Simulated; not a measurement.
A working input for Zr₃N₄ (I-43d, 14 atoms in the cell) (DFT, PBE, plane waves, PAW files):

Input:
```yaml
# Zr3N4
crystal:
  lattice:
    - [-3.387585, 3.387585, 3.387585]
    - [3.387585, -3.387585, 3.387585]
    - [3.387585, 3.387585, -3.387585]
  atoms:
    - { symbol: Zr, position_ang: [0.000000, 5.081377, 0.846896] }
    - { symbol: Zr, position_ang: [0.000000, 1.693792, 2.540689] }
    - { symbol: Zr, position_ang: [0.846896, 0.000000, 5.081378] }
    - { symbol: Zr, position_ang: [2.540689, -0.000000, 1.693792] }
    - { symbol: Zr, position_ang: [5.081378, 0.846896, -0.000000] }
    - { symbol: Zr, position_ang: [1.693793, 2.540689, -0.000000] }
    - { symbol: N, position_ang: [2.135263, 2.135263, 2.135263] }
    - { symbol: N, position_ang: [0.441470, -0.441470, 2.946115] }
    - { symbol: N, position_ang: [1.252322, 4.639907, -1.252322] }
    - { symbol: N, position_ang: [2.946115, 0.441470, -0.441470] }
    - { symbol: N, position_ang: [-1.252322, 1.252322, 4.639907] }
    - { symbol: N, position_ang: [0.441470, 0.441470, 0.441470] }
    - { symbol: N, position_ang: [4.639907, -1.252322, 1.252322] }
    - { symbol: N, position_ang: [-0.441470, 2.946115, 0.441470] }
kpoints:
  mp_grid: { grid: [6, 6, 6] }
hamiltonian:
  xc: pbe
  pseudopotentials: { paw: { folder: ./paw }, kind: paw }
scf:
  occupations: { method: fixed }
output:
  forces: true
  eigenvalues: true
  stress: true
```

The run converged in 8 iterations: free energy E − TS (on the zero of these files) -28196.0234 eV; top of the valence band (on the code's own zero) 15.95 eV; gap on the k-point mesh 0.68 eV; pressure 1.93 GPa; largest force (vector length) 0.103 eV/Å. Each of these slips is then made, one at a time:

(1)
```diff
+  max_iter: 3
```

(2)
```diff
-  occupations: { method: fixed }
+  occupations: { method: fermi_dirac, width: 0.05 Ry }
```

### Question
Predict the outcome of each change.

### Answer

(1) An iteration limit that is too low. The run ended unconverged after 3 iterations.
```
did not converge after 3 iterations: dr2 = 2.76e-1 (threshold 1.00e-7), under the density mixer `msr1`, which `scf.mixing.algorithm: auto` chose by the deck's other keys (type `scf.mixing.algorithm: msr1` to keep it); at k-index 0, counted from 0 in this SCF's own list of k-points, the highest band that the last eigensolve's fill by count filled, 1 [...]
```

(2) A smearing width that is far too large. The run converged in 7 iterations without an error; against the sound input the free energy drops by 108 meV/atom, the pressure goes from 1.93 to 5.10 GPa and the largest force goes from 0.103 to 0.304 eV/Å.

The starting cell comes from a database of computed structures (which also holds hypothetical and non-ambient phases and stackings), without a prior relaxation at this level. The program's pressure includes its estimate of the finite-basis (Pulay) stress.

Left out of this page: 4 runs of the series outside the window shown, repeating another row's setting, or not comparable.
